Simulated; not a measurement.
The reference is TaN in the rock salt structure (space group Fm-3m, No. 225; a = 4.396 Å).

The other end (x = 1) is VN in the rock salt structure (space group Fm-3m, No. 225; weakly magnetic (sensitive to the mesh)): 8.63 Å³/atom, gap zero.

All numbers come from DFT with r2SCAN, PAW potentials and a 500 eV plane-wave cutoff, no spin-orbit coupling.

Base values:

```
Item                                        Value
-----------------------------  ------------------
Magnetic state                 not spin-polarised
Shortest interatomic distance             2.198 Å
```

It is then changed as follows: V replaces 25.0 % of the Ta, ordered in a cell of 8 atoms (starting symmetry P4/mmm) and fully relaxed.

Starting cell:

```
CELL_PARAMETERS angstrom
      0.00000    -2.16332    -2.16332
      0.00000    -2.16332     2.16332
     -8.65327     0.00000     0.00000
ATOMIC_POSITIONS crystal
  N  0.00000 0.00000 0.00000
  N  0.50000 0.50000 0.75000
  N  0.00000 0.00000 0.50000
  N  0.50000 0.50000 0.25000
  Ta 0.00000 0.00000 0.75000
  Ta 0.50000 0.50000 0.50000
  Ta 0.00000 0.00000 0.25000
  V  0.50000 0.50000 0.00000
```

Question: What does the calculation give for the magnetic state after the change?

Answer: The magnetic state changes from not spin-polarised to ferromagnetic.

Question: Estimate the effect on the shortest interatomic distance.

Answer: The shortest interatomic distance decreases by 0.1045 Å to 2.094 Å.

Question: Estimate the effect on the mixing energy.

Answer: The mixing energy amounts to -0.06 eV/atom (to 0.01 eV only: unlike meshes or grids).

The magnetic state is the one reached from the starting moments; the real material's order can differ, and small cells can't hold many antiferromagnetic ones. These are small ordered cells, not random alloys; other orderings at the same x differ. Whether these cells are dynamically stable was not tested. Spin-polarised in the final run: Ta3VN4 and VN; the other runs are not. This is not the structure that TaN has at room temperature and ambient pressure.
